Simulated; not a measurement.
For YSi2 (model structure, started from the Al2Cu type, P4/mmm, No. 123, run in a cell of 6 atoms, twice the tetragonal cell that a and c describe), PBE (PAW) gives:

| Item | Result |
|---|---|
| lattice parameter a | 3.749 Å |
| lattice parameter c | 4.535 Å |
| formation enthalpy | -0.365 eV/atom |

Task: What does PBE-D3(BJ) (plane waves, PAW) give for the same quantities?

Result: 
- lattice constant a: 3.693 Å (decreases by 1.5 %)
- lattice parameter c: 4.505 Å (shrinks by 0.7 %)
- formation enthalpy: -0.414 eV/atom (moves by -0.049 eV/atom)

Changes are worked out from the printed values.

Unless a cell is named, each level is at its own relaxed cell (PBE 21.24, PBE-D3(BJ) 20.48 Å³/atom).

The program's density-functional and Hartree–Fock values are scalar-relativistic unless marked +SOC, with PAW data made under PBE.

A model structure was made by putting elements into a prototype or built by hand; it is no filed structure, need not be a known phase, and can be a saddle point held by its symmetry.
